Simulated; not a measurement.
A frame of ab initio MD of amorphous Ti42O96 on silicon (001) on the last leg of its preparation, 482 fs into this leg, kinetic temperature 735 K, at a set volume with only the middle silicon layers (Si19 to Si45) held. The leg lasts 0.5 ps and starts with fresh velocities, so the frame isn't in equilibrium. It is a model cell: composition and starting density were chosen by hand.

```yaml
crystal:
  lattice:
    - [11.60360, 0.00000, 0.00000]
    - [0.00000, 11.60360, 0.00000]
    - [0.00000, 0.00000, 22.73849]
  atoms:
    - { symbol: Si, position: [0.16717, 0.23730, 0.99632] }
    - { symbol: Si, position: [0.18869, 0.52571, 0.02943] }
    - { symbol: Si, position: [0.22472, 0.84929, 0.01059] }
    - { symbol: Si, position: [0.55226, 0.09419, 0.00094] }
    - { symbol: Si, position: [0.53780, 0.47875, 0.02264] }
    - { symbol: Si, position: [0.49647, 0.78966, 0.99898] }
    - { symbol: Si, position: [0.80053, 0.14058, 0.01469] }
    - { symbol: Si, position: [0.82080, 0.48574, 0.02553] }
    - { symbol: Si, position: [0.77206, 0.81694, 0.02236] }
    - { symbol: Si, position: [0.17317, 0.00623, 0.06987] }
    - { symbol: Si, position: [0.15239, 0.34544, 0.07689] }
    - { symbol: Si, position: [0.16945, 0.70159, 0.07440] }
    - { symbol: Si, position: [0.50513, 0.98882, 0.07474] }
    - { symbol: Si, position: [0.49053, 0.31620, 0.07569] }
    - { symbol: Si, position: [0.49886, 0.67363, 0.07524] }
    - { symbol: Si, position: [0.83558, 0.97441, 0.07109] }
    - { symbol: Si, position: [0.83661, 0.31375, 0.07339] }
    - { symbol: Si, position: [0.83412, 0.64949, 0.07467] }
    - { symbol: Si, position: [0.00000, 0.00000, 0.13347] }
    - { symbol: Si, position: [0.00000, 0.33334, 0.13347] }
    - { symbol: Si, position: [0.00000, 0.66669, 0.13347] }
    - { symbol: Si, position: [0.33334, 0.00000, 0.13347] }
    - { symbol: Si, position: [0.33334, 0.33334, 0.13347] }
    - { symbol: Si, position: [0.33334, 0.66669, 0.13347] }
    - { symbol: Si, position: [0.66669, 0.00000, 0.13347] }
    - { symbol: Si, position: [0.66669, 0.33334, 0.13347] }
    - { symbol: Si, position: [0.66669, 0.66669, 0.13347] }
    - { symbol: Si, position: [0.00000, 0.16667, 0.19359] }
    - { symbol: Si, position: [0.00000, 0.50002, 0.19359] }
    - { symbol: Si, position: [0.00000, 0.83336, 0.19359] }
    - { symbol: Si, position: [0.33334, 0.16667, 0.19359] }
    - { symbol: Si, position: [0.33334, 0.50002, 0.19359] }
    - { symbol: Si, position: [0.33334, 0.83336, 0.19359] }
    - { symbol: Si, position: [0.66669, 0.16667, 0.19359] }
    - { symbol: Si, position: [0.66669, 0.50002, 0.19359] }
    - { symbol: Si, position: [0.66669, 0.83336, 0.19359] }
    - { symbol: Si, position: [0.16667, 0.16667, 0.25375] }
    - { symbol: Si, position: [0.16667, 0.50002, 0.25375] }
    - { symbol: Si, position: [0.16667, 0.83336, 0.25375] }
    - { symbol: Si, position: [0.50002, 0.16667, 0.25375] }
    - { symbol: Si, position: [0.50002, 0.50002, 0.25375] }
    - { symbol: Si, position: [0.50002, 0.83336, 0.25375] }
    - { symbol: Si, position: [0.83336, 0.16667, 0.25375] }
    - { symbol: Si, position: [0.83336, 0.50002, 0.25375] }
    - { symbol: Si, position: [0.83336, 0.83336, 0.25375] }
    - { symbol: Si, position: [0.14720, 0.00326, 0.31583] }
    - { symbol: Si, position: [0.20211, 0.33015, 0.31419] }
    - { symbol: Si, position: [0.13607, 0.66213, 0.31500] }
    - { symbol: Si, position: [0.47851, 0.99521, 0.31102] }
    - { symbol: Si, position: [0.53544, 0.33559, 0.30853] }
    - { symbol: Si, position: [0.47163, 0.66739, 0.30911] }
    - { symbol: Si, position: [0.81125, 0.99372, 0.30887] }
    - { symbol: Si, position: [0.86089, 0.33434, 0.30853] }
    - { symbol: Si, position: [0.80519, 0.66421, 0.30775] }
    - { symbol: Si, position: [0.97798, 0.97287, 0.36592] }
    - { symbol: Si, position: [0.03205, 0.33578, 0.36697] }
    - { symbol: Si, position: [0.96464, 0.68444, 0.36534] }
    - { symbol: Si, position: [0.30730, 0.99514, 0.37247] }
    - { symbol: Si, position: [0.40979, 0.28307, 0.38242] }
    - { symbol: Si, position: [0.30878, 0.69648, 0.37267] }
    - { symbol: Si, position: [0.64234, 0.02282, 0.36546] }
    - { symbol: Si, position: [0.70088, 0.29909, 0.36335] }
    - { symbol: Si, position: [0.62721, 0.67828, 0.36581] }
    - { symbol: Ti, position: [0.20487, 0.32881, 0.58772] }
    - { symbol: Ti, position: [0.12802, 0.90556, 0.76736] }
    - { symbol: Ti, position: [0.25792, 0.50837, 0.80301] }
    - { symbol: Ti, position: [0.65380, 0.46730, 0.90395] }
    - { symbol: Ti, position: [0.39039, 0.76333, 0.74929] }
    - { symbol: Ti, position: [0.40328, 0.27618, 0.50501] }
    - { symbol: Ti, position: [0.79194, 0.94372, 0.78899] }
    - { symbol: Ti, position: [0.54524, 0.18337, 0.69461] }
    - { symbol: Ti, position: [0.80685, 0.44502, 0.57350] }
    - { symbol: Ti, position: [0.06405, 0.53818, 0.58296] }
    - { symbol: Ti, position: [0.01385, 0.49920, 0.90889] }
    - { symbol: Ti, position: [0.91335, 0.54249, 0.46411] }
    - { symbol: Ti, position: [0.88582, 0.96297, 0.68976] }
    - { symbol: Ti, position: [0.13094, 0.13303, 0.87640] }
    - { symbol: Ti, position: [0.59895, 0.83911, 0.49948] }
    - { symbol: Ti, position: [0.98154, 0.26886, 0.65620] }
    - { symbol: Ti, position: [0.21679, 0.17716, 0.43697] }
    - { symbol: Ti, position: [0.98273, 0.80658, 0.59736] }
    - { symbol: Ti, position: [0.84787, 0.24451, 0.88239] }
    - { symbol: Ti, position: [0.52916, 0.82389, 0.85742] }
    - { symbol: Ti, position: [0.63013, 0.27064, 0.82368] }
    - { symbol: Ti, position: [0.37489, 0.58246, 0.92133] }
    - { symbol: Ti, position: [0.74558, 0.97148, 0.90399] }
    - { symbol: Ti, position: [0.57864, 0.89932, 0.67452] }
    - { symbol: Ti, position: [0.22853, 0.81981, 0.87492] }
    - { symbol: Ti, position: [0.37274, 0.22589, 0.90582] }
    - { symbol: Ti, position: [0.07025, 0.33748, 0.80560] }
    - { symbol: Ti, position: [0.79493, 0.00372, 0.48587] }
    - { symbol: Ti, position: [0.17215, 0.04219, 0.63662] }
    - { symbol: Ti, position: [0.43902, 0.01409, 0.57874] }
    - { symbol: Ti, position: [0.64149, 0.24462, 0.48775] }
    - { symbol: Ti, position: [0.34666, 0.57272, 0.51362] }
    - { symbol: Ti, position: [0.01909, 0.78753, 0.46931] }
    - { symbol: Ti, position: [0.87494, 0.17575, 0.77101] }
    - { symbol: Ti, position: [0.30130, 0.87663, 0.49416] }
    - { symbol: Ti, position: [0.34499, 0.02039, 0.72592] }
    - { symbol: Ti, position: [0.84336, 0.71124, 0.89247] }
    - { symbol: Ti, position: [0.61458, 0.56673, 0.47285] }
    - { symbol: Ti, position: [0.53066, 0.42344, 0.59890] }
    - { symbol: Ti, position: [0.65588, 0.59022, 0.79770] }
    - { symbol: Ti, position: [0.47953, 0.70413, 0.60594] }
    - { symbol: Ti, position: [0.76042, 0.63668, 0.65433] }
    - { symbol: O, position: [0.11444, 0.48126, 0.84546] }
    - { symbol: O, position: [0.28168, 0.10454, 0.90472] }
    - { symbol: O, position: [0.88725, 0.57158, 0.60746] }
    - { symbol: O, position: [0.96171, 0.36046, 0.87898] }
    - { symbol: O, position: [0.56357, 0.68387, 0.52862] }
    - { symbol: O, position: [0.65376, 0.19358, 0.74826] }
    - { symbol: O, position: [0.06555, 0.19738, 0.94992] }
    - { symbol: O, position: [0.68512, 0.48053, 0.00011] }
    - { symbol: O, position: [0.32030, 0.55613, 0.99274] }
    - { symbol: O, position: [0.18953, 0.25821, 0.83943] }
    - { symbol: O, position: [0.40900, 0.56332, 0.60308] }
    - { symbol: O, position: [0.33420, 0.03940, 0.64956] }
    - { symbol: O, position: [0.63801, 0.73475, 0.43096] }
    - { symbol: O, position: [0.67556, 0.95749, 0.42809] }
    - { symbol: O, position: [0.54676, 0.70479, 0.79397] }
    - { symbol: O, position: [0.36497, 0.85787, 0.00127] }
    - { symbol: O, position: [0.85211, 0.81046, 0.95681] }
    - { symbol: O, position: [0.75487, 0.60680, 0.73661] }
    - { symbol: O, position: [0.42204, 0.15920, 0.74295] }
    - { symbol: O, position: [0.85913, 0.78233, 0.64663] }
    - { symbol: O, position: [0.00991, 0.46400, 0.40255] }
    - { symbol: O, position: [0.07478, 0.23389, 0.41804] }
    - { symbol: O, position: [0.45546, 0.17907, 0.96628] }
    - { symbol: O, position: [0.50912, 0.49678, 0.95299] }
    - { symbol: O, position: [0.03418, 0.95408, 0.62998] }
    - { symbol: O, position: [0.80015, 0.29816, 0.80612] }
    - { symbol: O, position: [0.20400, 0.50045, 0.53986] }
    - { symbol: O, position: [0.98018, 0.65106, 0.50982] }
    - { symbol: O, position: [0.13479, 0.76950, 0.81408] }
    - { symbol: O, position: [0.21743, 0.12374, 0.03117] }
    - { symbol: O, position: [0.65625, 0.17557, 0.02585] }
    - { symbol: O, position: [0.55693, 0.05657, 0.64198] }
    - { symbol: O, position: [0.73157, 0.89688, 0.53119] }
    - { symbol: O, position: [0.93905, 0.87989, 0.52588] }
    - { symbol: O, position: [0.11459, 0.19095, 0.62039] }
    - { symbol: O, position: [0.64749, 0.91906, 0.83131] }
    - { symbol: O, position: [0.72434, 0.92625, 0.70866] }
    - { symbol: O, position: [0.37787, 0.85079, 0.83458] }
    - { symbol: O, position: [0.63629, 0.53406, 0.39258] }
    - { symbol: O, position: [0.60283, 0.43841, 0.81385] }
    - { symbol: O, position: [0.65137, 0.33956, 0.54971] }
    - { symbol: O, position: [0.73691, 0.12305, 0.51855] }
    - { symbol: O, position: [0.64339, 0.81250, 0.98655] }
    - { symbol: O, position: [0.75646, 0.54080, 0.50426] }
    - { symbol: O, position: [0.50470, 0.24550, 0.43998] }
    - { symbol: O, position: [0.25758, 0.02526, 0.44116] }
    - { symbol: O, position: [0.72164, 0.60904, 0.87461] }
    - { symbol: O, position: [0.35051, 0.46136, 0.86624] }
    - { symbol: O, position: [0.97740, 0.31194, 0.73887] }
    - { symbol: O, position: [0.33122, 0.15870, 0.37035] }
    - { symbol: O, position: [0.91469, 0.03316, 0.43475] }
    - { symbol: O, position: [0.36542, 0.32870, 0.58776] }
    - { symbol: O, position: [0.11120, 0.50848, 0.97005] }
    - { symbol: O, position: [0.16233, 0.82955, 0.95064] }
    - { symbol: O, position: [0.84613, 0.84176, 0.84751] }
    - { symbol: O, position: [0.00271, 0.16272, 0.82165] }
    - { symbol: O, position: [0.25536, 0.85332, 0.73096] }
    - { symbol: O, position: [0.82961, 0.11245, 0.94247] }
    - { symbol: O, position: [0.85577, 0.31244, 0.61932] }
    - { symbol: O, position: [0.41888, 0.75888, 0.67383] }
    - { symbol: O, position: [0.27584, 0.96767, 0.55767] }
    - { symbol: O, position: [0.88086, 0.49965, 0.95470] }
    - { symbol: O, position: [0.53951, 0.32904, 0.66134] }
    - { symbol: O, position: [0.49023, 0.47795, 0.50717] }
    - { symbol: O, position: [0.26717, 0.66885, 0.88612] }
    - { symbol: O, position: [0.18335, 0.40878, 0.75301] }
    - { symbol: O, position: [0.10538, 0.41965, 0.63539] }
    - { symbol: O, position: [0.09395, 0.69586, 0.60229] }
    - { symbol: O, position: [0.46212, 0.91413, 0.49168] }
    - { symbol: O, position: [0.16490, 0.98023, 0.83867] }
    - { symbol: O, position: [0.96963, 0.91595, 0.75452] }
    - { symbol: O, position: [0.68651, 0.51450, 0.62051] }
    - { symbol: O, position: [0.23620, 0.21312, 0.51995] }
    - { symbol: O, position: [0.48942, 0.92639, 0.73666] }
    - { symbol: O, position: [0.33612, 0.72854, 0.53506] }
    - { symbol: O, position: [0.26750, 0.31845, 0.96234] }
    - { symbol: O, position: [0.52686, 0.87368, 0.59168] }
    - { symbol: O, position: [0.31826, 0.60679, 0.43466] }
    - { symbol: O, position: [0.30843, 0.32892, 0.42604] }
    - { symbol: O, position: [0.48613, 0.73999, 0.92729] }
    - { symbol: O, position: [0.15925, 0.79926, 0.48469] }
    - { symbol: O, position: [0.67577, 0.15941, 0.36932] }
    - { symbol: O, position: [0.60442, 0.00394, 0.95123] }
    - { symbol: O, position: [0.63309, 0.72809, 0.65632] }
    - { symbol: O, position: [0.47992, 0.14482, 0.53432] }
    - { symbol: O, position: [0.98721, 0.83753, 0.38820] }
    - { symbol: O, position: [0.16730, 0.05216, 0.72101] }
    - { symbol: O, position: [0.79067, 0.09080, 0.83189] }
    - { symbol: O, position: [0.31996, 0.83150, 0.39742] }
    - { symbol: O, position: [0.95944, 0.44882, 0.52948] }
    - { symbol: O, position: [0.49015, 0.24875, 0.85132] }
    - { symbol: O, position: [0.97013, 0.63786, 0.88051] }
    - { symbol: O, position: [0.70902, 0.31574, 0.91113] }
    - { symbol: O, position: [0.71535, 0.33702, 0.43233] }
    - { symbol: O, position: [0.91413, 0.12990, 0.68726] }
    - { symbol: O, position: [0.33966, 0.63383, 0.76924] }
```

Level of theory: PBE, scalar-relativistic without spin-orbit coupling (plane waves to 420 eV, PAW). Sampling: the zone centre alone; Fermi-Dirac width 0.1 eV; no spin polarisation. One k-point is coarse where levels lie close to the Fermi energy, as here: forces can move by some tenths of an eV/Å on a denser mesh.

List the forces that the calculation returns.


```csv
atom,Fx,Fy,Fz
Si1,1.29,0.59,-1.42
Si2,0.83,0.10,-1.21
Si3,0.01,0.69,2.48
Si4,-0.94,1.22,-2.99
Si5,1.09,0.89,0.98
Si6,0.75,1.39,-1.17
Si7,-0.67,0.41,0.46
Si8,0.47,-0.80,-3.20
Si9,0.65,-1.62,-2.07
Si10,0.49,0.41,-0.14
Si11,2.13,1.47,0.40
Si12,-0.26,-0.95,0.85
Si13,-1.40,-1.49,2.49
Si14,1.23,-0.10,0.02
Si15,0.37,-2.18,1.02
Si16,-0.51,1.30,0.91
Si17,0.40,-0.29,0.27
Si18,-0.30,1.84,0.96
Si19,0.43,-0.22,-0.77
Si20,-1.49,-0.12,1.23
Si21,0.29,0.63,-0.05
Si22,0.36,-0.18,0.03
Si23,-1.53,0.00,0.33
Si24,-0.14,0.21,0.40
Si25,0.54,-0.27,0.11
Si26,-0.53,-0.32,-0.08
Si27,0.14,-0.06,0.38
Si28,-0.08,-0.08,-0.08
Si29,0.14,0.21,-0.09
Si30,0.15,-0.12,-0.04
Si31,-0.02,-0.11,0.06
Si32,-0.20,0.16,0.01
Si33,0.38,0.14,0.06
Si34,0.12,0.10,0.07
Si35,-0.08,0.02,-0.02
Si36,0.31,0.10,-0.03
Si37,-0.15,0.28,0.07
Si38,0.00,-0.69,0.26
Si39,-0.74,-0.29,0.38
Si40,-0.06,-0.22,-0.37
Si41,-0.10,0.03,-0.36
Si42,-0.30,-0.27,-0.71
Si43,0.18,-0.44,-0.68
Si44,0.04,-0.05,-0.77
Si45,-0.28,-0.52,-1.13
Si46,0.30,-0.18,-1.34
Si47,-0.02,1.13,-1.52
Si48,1.27,0.50,-0.38
Si49,-0.43,0.14,0.60
Si50,-0.63,0.09,0.10
Si51,-0.97,0.48,-0.13
Si52,0.41,0.49,-0.13
Si53,0.35,-0.67,0.48
Si54,-0.62,1.00,0.41
Si55,-2.73,2.10,1.91
Si56,0.69,0.96,1.31
Si57,0.48,0.22,1.17
Si58,1.23,-0.82,-0.81
Si59,-0.19,-1.03,-0.83
Si60,-0.43,-1.22,1.14
Si61,1.44,-0.73,-0.35
Si62,0.05,0.31,-0.34
Si63,1.85,-2.64,-0.36
Ti64,1.66,-0.43,-1.73
Ti65,-1.32,0.25,2.37
Ti66,-1.22,-0.57,0.89
Ti67,-0.49,-0.92,0.69
Ti68,0.55,2.43,1.51
Ti69,-2.20,-0.11,2.16
Ti70,0.43,0.13,0.46
Ti71,-0.51,0.69,-0.33
Ti72,0.52,-0.52,0.33
Ti73,-0.68,1.13,-0.88
Ti74,0.61,0.45,1.48
Ti75,0.93,-1.38,-0.60
Ti76,0.07,0.43,-1.32
Ti77,0.43,-0.44,-0.04
Ti78,0.55,-0.35,-0.05
Ti79,-0.17,0.10,1.96
Ti80,-0.60,3.37,1.92
Ti81,-0.04,0.44,0.46
Ti82,0.07,-0.17,0.49
Ti83,0.24,-0.36,-1.51
Ti84,0.70,1.63,-0.30
Ti85,-0.33,-0.81,-0.67
Ti86,-0.16,-0.21,-0.65
Ti87,1.47,-0.90,-0.88
Ti88,-1.44,-0.03,-1.78
Ti89,-1.90,1.84,1.55
Ti90,0.68,0.85,-0.19
Ti91,1.64,-0.92,-1.46
Ti92,-1.46,0.34,0.23
Ti93,0.33,0.21,-1.01
Ti94,0.78,-0.84,1.40
Ti95,-1.44,0.95,0.42
Ti96,-2.74,-0.30,0.22
Ti97,0.74,-0.31,-2.31
Ti98,0.27,-0.85,0.20
Ti99,-0.38,0.69,2.30
Ti100,0.18,1.23,0.54
Ti101,-0.14,0.06,-0.05
Ti102,-1.00,-0.50,-0.35
Ti103,-0.10,-0.51,-1.06
Ti104,0.33,-0.23,-0.61
Ti105,0.71,1.06,2.06
O106,1.16,0.52,-1.24
O107,-0.24,-0.61,-0.25
O108,0.35,-0.34,0.88
O109,-0.56,-1.48,-0.94
O110,0.47,0.61,-0.11
O111,0.36,-0.16,0.31
O112,0.45,-0.85,-0.67
O113,-1.36,0.13,0.53
O114,-1.17,-0.26,1.45
O115,0.96,-0.43,0.33
O116,1.28,-0.64,-0.24
O117,0.93,0.18,-1.75
O118,-0.29,0.26,0.86
O119,-0.41,0.41,0.59
O120,-0.28,0.85,0.79
O121,0.99,-0.41,-0.56
O122,-0.98,0.74,1.39
O123,0.24,-0.26,-0.26
O124,-0.74,-0.91,-0.55
O125,1.01,0.84,-0.32
O126,-1.16,-0.38,0.49
O127,-0.69,0.02,-0.65
O128,1.75,-0.86,1.05
O129,0.85,-0.44,-2.40
O130,0.11,-1.21,0.12
O131,-0.50,0.66,0.95
O132,0.18,-0.52,0.23
O133,0.37,0.71,-0.20
O134,0.40,0.99,0.66
O135,-0.48,-0.95,0.52
O136,1.91,-0.11,-0.82
O137,0.18,0.22,0.36
O138,-1.76,-1.85,1.01
O139,0.93,-0.75,-0.44
O140,0.44,0.36,-0.18
O141,-1.46,-0.21,1.32
O142,0.19,0.48,0.08
O143,-0.03,0.38,0.33
O144,-0.60,1.55,0.15
O145,0.66,0.36,0.84
O146,0.58,0.66,0.19
O147,-0.76,2.36,-0.12
O148,0.21,-0.60,1.36
O149,0.89,-0.17,-0.87
O150,-0.42,0.47,-1.39
O151,0.47,-2.46,0.46
O152,-0.20,0.01,-0.04
O153,0.05,0.45,-0.62
O154,-0.08,0.02,-1.19
O155,0.44,-0.75,0.17
O156,1.63,-0.76,-2.44
O157,0.12,1.08,-0.01
O158,-0.41,0.10,0.02
O159,-0.96,0.31,-2.48
O160,-0.18,0.22,0.28
O161,-0.49,0.14,0.75
O162,1.83,0.45,-0.96
O163,-0.32,0.20,0.70
O164,0.18,0.93,-0.69
O165,0.28,-0.09,-1.48
O166,-0.07,0.24,0.38
O167,-2.06,-0.05,2.81
O168,0.10,-0.07,0.14
O169,-0.56,-0.47,-0.74
O170,0.29,-0.39,0.07
O171,1.26,0.44,0.78
O172,-1.04,-0.55,-0.28
O173,-0.34,-0.24,0.57
O174,-0.42,0.64,-0.15
O175,-0.33,-0.10,-0.05
O176,-1.23,-0.05,-0.43
O177,-1.67,-0.95,-0.35
O178,0.03,0.78,-1.03
O179,-1.35,0.16,0.62
O180,1.03,-0.15,0.38
O181,0.08,-1.84,-0.50
O182,-0.42,0.13,-0.36
O183,0.50,0.79,-1.05
O184,-0.04,0.72,1.95
O185,-0.53,-0.66,0.63
O186,1.19,0.47,-0.17
O187,-0.12,0.13,0.72
O188,0.68,0.88,-1.38
O189,-1.21,0.55,-0.87
O190,-0.11,-0.46,0.35
O191,-0.05,-1.40,-0.25
O192,1.01,-0.21,-0.77
O193,-0.13,-1.05,1.15
O194,-0.03,1.13,0.10
O195,-0.03,-0.94,-0.29
O196,-0.29,-0.68,0.10
O197,0.63,0.87,-0.92
O198,0.20,0.04,-1.16
O199,0.31,-0.04,0.70
O200,-0.40,-1.00,-0.08
O201,-1.79,-3.45,0.42
```
(forces in eV/Å)
